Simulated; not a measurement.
Gap of rock salt GaN, (001) cell, strained to VN (GaN held in this type, which need not be the stable form; held in plane at the lattice of VN), on one geometry relaxed at PBE.

Methods: PBE (plane waves to 420 eV, PAW); r2SCAN (plane waves to 500 eV, PAW); HSE06 (plane waves to 420 eV, PAW). Geometries and values that name no level are of the first. Scalar-relativistic, without spin–orbit coupling; PBE gaps are too small against experiment. Its k-point mesh 11×11×7, Fermi–Dirac width 0.01 eV. HSE06 ran on meshes of its own (7×7×5); its edges and gaps are taken over the mesh and over extra points off it, mostly where PBE has its edges.

| level | gap (eV) |
|---|---|
| PBE | 0.32 |
| r2SCAN | ___ |
| HSE06 | 1.58 |

Question: Complete the blanks.

Answer: 
- r2SCAN, gap (eV): 0.84
